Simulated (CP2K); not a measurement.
A short convergence ladder for TlGeCl3 (Cm, 5 atoms in the cell)

```
CELL_PARAMETERS angstrom
      5.30146     0.00000     0.00000
      0.07754     5.30090     0.00000
     -0.07151    -0.07047     5.29437
ATOMIC_POSITIONS crystal
  Tl 0.98922 0.98922 0.00042
  Ge 0.48050 0.48050 0.53254
  Cl 0.02002 0.49696 0.52311
  Cl 0.49696 0.02002 0.52311
  Cl 0.50313 0.50313 0.99439
```

Base method: LDA (Pade form), GPW, DZVP-MOLOPT-SR-GTH basis, GTH-PADE potentials (GTH_POTENTIALS) in CP2K.

Base settings: CUTOFF = 500 Ry; REL_CUTOFF = 40 Ry; KPOINTS/SCHEME = MACDONALD 2 2 2 0.25 0.25 0.25; XC_FUNCTIONAL = PADE; Tl/BASIS_SET = DZVP-MOLOPT-SR-GTH; Tl/POTENTIAL = GTH-PADE-q13; Ge/BASIS_SET = DZVP-MOLOPT-SR-GTH; Ge/POTENTIAL = GTH-PADE-q4; Cl/BASIS_SET = DZVP-MOLOPT-SR-GTH; Cl/POTENTIAL = GTH-PADE-q7.

**The width of Fermi-Dirac smearing**

In this ladder: SMEAR/METHOD = FERMI_DIRAC.

The mesh stays at the base's, so the ladder's end is converged at best in this setting alone.

Only quantities that move along the ladder and can be compared are tabulated; the gap is left out on so coarse a mesh.

```tsv
ELECTRONIC_TEMPERATURE	free energy less the last step's (meV/atom)	pressure (GPa)	largest difference of a force vector from the last step's (eV/Å)
11604.5 K	-407.85	-0.43	0.770
5802.26 K	-50.23	-1.85	0.204
2320.9 K	-2.18	-1.41	0.033
1160.45 K	-0.05	-1.30	0.002
232.09 K	0.00	-1.29	0.000
```

Widest ELECTRONIC_TEMPERATURE that holds the free energy within 0.5 meV/atom of the last step, with all finer ones: 1160.45 K; the step before is off by 2.2 meV/atom.

Widest ELECTRONIC_TEMPERATURE that holds the pressure within 0.05 GPa of the last step, with all finer ones: 1160.45 K; the step before is off by 0.11 GPa.

Widest ELECTRONIC_TEMPERATURE that holds the forces within 0.02 eV/Å of the last step, with all finer ones: 1160.45 K; the step before is off by 0.033 eV/Å.

On the base run: the starting cell comes from a database of computed structures (which also holds hypothetical and non-ambient phases and stackings), without a prior relaxation at this level. Its lattice was rescaled by up to half a per cent. One atom was moved a little off its site on purpose. Values carry the incompleteness of an atom-centred basis.
